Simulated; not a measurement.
The parent structure is TiAl3 (space group I4/mmm, No. 139).

```
CELL_PARAMETERS angstrom
     -1.92294     1.92294     4.30997
      1.92294    -1.92294     4.30997
      1.92294     1.92294    -4.30997
ATOMIC_POSITIONS crystal
  Al 0.50000 0.50000 0.00000
  Al 0.75000 0.25000 0.50000
  Al 0.25000 0.75000 0.50000
  Ti 0.00000 0.00000 0.00000
```

Cartesian axes are those of the cell as printed.

Computed with PBE (plane waves to 420 eV, PAW, no spin-orbit coupling).

For the base:

The shortest interatomic distance is 2.719 Å.

Now apply this change: a pure shear with ε_xz = ε_zx = 0.0249; the atoms relax in the strained cell.

### Question
What happens to the shortest interatomic distance?

### Answer
The shortest interatomic distance drops by 0.0116 Å (2.719 Å → 2.708 Å).

### Question
How does this affect the energy relative to the base?

### Answer
The energy goes up by 11 meV/atom.

Without a gap, meshes like the base's 17×17×17 leave anisotropic stresses uncertain by several tenths of a GPa, and small strain energies with them. Stability against distortions was not tested. All final runs are without spin polarisation.

The program is a first-principles code.
